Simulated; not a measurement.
Step 1 of the relaxation of F interstitial in TiAl (P4/mmm), charge 0: positions (Å) and forces (eV/Å). These are PBE, PAW (plane waves to 420 eV) values and carry that method's errors. 4×4×5 shifted k-points, no spin polarisation. The relaxation began from host sites. No random moves were made, so the site's symmetry is held. Other starts of this defect can end lower.

```
37
Lattice="8.4738 0.0000 0.0000 0.0000 8.4738 0.0000 0.0000 0.0000 8.1388" Properties=species:S:1:pos:R:3:forces:R:3 pbc="T T T"
Ti     1.4123     1.4123     2.0347   -0.0480    0.0000    1.8211
Al     0.0000     0.0000     0.0000   -1.5376   -1.4345    0.0000
Ti     1.4123     1.4123     6.1041   -0.0480    0.0000   -1.8211
Al     0.0000     0.0000     4.0694   -0.0166   -0.0193    0.0000
Ti     1.4123     4.2369     2.0347   -0.0033   -0.1048   -0.0966
Al     0.0000     2.8246     0.0000   -1.5376    1.4345    0.0000
Ti     1.4123     4.2369     6.1041   -0.0033   -0.1048    0.0966
Al     0.0000     2.8246     4.0694   -0.0166    0.0193    0.0000
Ti     1.4123     7.0615     2.0347   -0.0033    0.1048   -0.0966
Al     0.0000     5.6492     0.0000   -0.0289    0.0000    0.0000
Ti     1.4123     7.0615     6.1041   -0.0033    0.1048    0.0966
Al     0.0000     5.6492     4.0694    0.0149    0.0000    0.0000
Ti     4.2369     1.4123     2.0347   -0.0336    0.0000   -0.0452
Al     2.8246     0.0000     0.0000    1.6149   -1.7423    0.0000
Ti     4.2369     1.4123     6.1041   -0.0336    0.0000    0.0452
Al     2.8246     0.0000     4.0694    0.0151   -0.0118    0.0000
Ti     4.2369     4.2369     2.0347    0.0119    0.0222   -0.0166
Al     2.8246     2.8246     0.0000    1.6149    1.7423    0.0000
Ti     4.2369     4.2369     6.1041    0.0119    0.0222    0.0166
Al     2.8246     2.8246     4.0694    0.0151    0.0118    0.0000
Ti     4.2369     7.0615     2.0347    0.0119   -0.0222   -0.0166
Al     2.8246     5.6492     0.0000    0.0258    0.0000    0.0000
Ti     4.2369     7.0615     6.1041    0.0119   -0.0222    0.0166
Al     2.8246     5.6492     4.0694   -0.0155    0.0000    0.0000
Ti     7.0615     1.4123     2.0347    0.1618    0.0000   -0.1352
Al     5.6492     0.0000     0.0000    0.0025   -0.0257    0.0000
Ti     7.0615     1.4123     6.1041    0.1618    0.0000    0.1352
Al     5.6492     0.0000     4.0694   -0.0010    0.0163    0.0000
Ti     7.0615     4.2369     2.0347   -0.0384    0.0275   -0.0093
Al     5.6492     2.8246     0.0000    0.0025    0.0257    0.0000
Ti     7.0615     4.2369     6.1041   -0.0384    0.0275    0.0093
Al     5.6492     2.8246     4.0694   -0.0010   -0.0163    0.0000
Ti     7.0615     7.0615     2.0347   -0.0384   -0.0275   -0.0093
Al     5.6492     5.6492     0.0000   -0.0122    0.0000    0.0000
Ti     7.0615     7.0615     6.1041   -0.0384   -0.0275    0.0093
Al     5.6492     5.6492     4.0694   -0.0003    0.0000    0.0000
F      1.4857     1.4123     0.0000   -0.1797    0.0000    0.0000
```

The cell's energy here lies 1.16 eV above the relaxed end, reached after 11 steps.
